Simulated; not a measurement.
H on the 1x1 (001) surface of tetragonal MoSi2 (cut with top plane Si), one in a 1x1 cell, energies for each (10.3 Å²). Energies are against ½ H2(g), without zero-point or thermal terms; each row is named by its start.

Host crystal: tetragonal MoSi2, a metal or without a clear band gap (PBE).

Computed with PBE (plane waves to 420 eV, PAW).

Model: 7-atom slab, 6.3 Å thick at the start under the adsorbate (thin: gaps and levels are the slab's own), 10x10x1 mesh, Fermi-Dirac 0.1 eV, dipole correction, 3 atoms held, the rest relaxed; each run with such symmetry as its start has; no spin, no spin-orbit, no U, no dispersion correction.

A negative adsorption energy means that the adsorbate is more stable on the surface than in its reference. Heights count from the host atoms within 0.3 Å of the top one.

```tsv
starting site	E_ads (eV)	height (Å)	nearest host atom (Å)	bonded to	Δ work function (eV)	lateral drift (Å)
top Si	___	1.50	Si 1.50	Si	0.42	0.0
over Mo at depth 1.2 Å	___	0.61	Mo 1.81	Mo	-0.27	0.0
bridge Si-Si (span 3.2 Å)	0.79	0.94	Si 1.86	2 Si	0.49	0.0
```

Problem. What belongs in the gaps?

Solution. 
- top Si, E_ads (eV): -0.50
- over Mo at depth 1.2 Å, E_ads (eV): 0.16
